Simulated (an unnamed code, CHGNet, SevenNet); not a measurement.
# Lattice parameter c of ZrO2 (P4₂/nmc, No. 137; high-temperature phase) at several levels of theory

No measured value is used here.

```csv
level (code),value (Å)
CHGNet 0.3.0 (CHGNet),5.286
SevenNet-0 (SevenNet),5.311
SevenNet-l3i5 (SevenNet),5.306
LDA (unnamed code),5.113
PBE (unnamed code),5.284
PBEsol (unnamed code),[?]
PBE-D3(BJ) (unnamed code),5.224
r²SCAN (unnamed code),[?]
r²SCAN+rVV10 (unnamed code),[?]
```

Question: What belongs in the gaps?

Answer: 
- PBEsol (unnamed code), value (Å): 5.179
- r²SCAN (unnamed code), value (Å): 5.229
- r²SCAN+rVV10 (unnamed code), value (Å): 5.204

Cutoffs differ between the levels. The unnamed code's density-functional and Hartree–Fock values are scalar-relativistic unless marked +SOC, with PAW data made under PBE.

Machine-learned potentials (CHGNet 0.3.0, SevenNet-0, SevenNet-l3i5) are trained on DFT data, which may include these solids.
